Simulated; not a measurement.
Phonon-limited resistivity of Ti2CdC (P6_3/mmc) against temperature in μΩ·cm, the program with PBEsol, DFPT electron-phonon coupling, linearised Boltzmann equation, harmonic crystal at a fixed cell. x, y and z are the axes of this cell:
```
CdTi2C
1.0
    3.06221     0.00000     0.00000
   -1.53110     2.65195     0.00000
    0.00000     0.00000    14.32513
Ti Cd C
4 2 2
Direct
  0.66667   0.33333   0.57832
  0.33333   0.66667   0.42168
  0.33333   0.66667   0.07832
  0.66667   0.33333   0.92168
  0.66667   0.33333   0.25000
  0.33333   0.66667   0.75000
  0.00000   0.00000   0.50000
  0.00000   0.00000   0.00000
```

```csv
T,"ρ (x, y)",ρ (z)
100 K,2.1,11.7
150 K,4.7,24
200 K,(withheld),37
250 K,10.3,(withheld)
273 K,11.7,55
300 K,13.2,62
350 K,16.1,74
400 K,19.0,86
```

Task: Complete the blanks.

Result: 
- 200 K, ρ (x, y): 7.5
- 250 K, ρ (z): 49

A metal at this level (no band gap). Only scattering by harmonic phonons is included (no impurities, grain boundaries, electron-electron scattering or thermal expansion). Spin-orbit coupling is left out. Halving the electron mesh (32x32x8) moves the resistivity by up to 14 %. Smearing 0.20 eV; phonons on a 5x5x1 q mesh, which this run doesn't test and which matters most at low temperature.

Computed structure with no diffraction record at hand here (it may be known, metastable or hypothetical): Ti2CdC (P6_3/mmc).
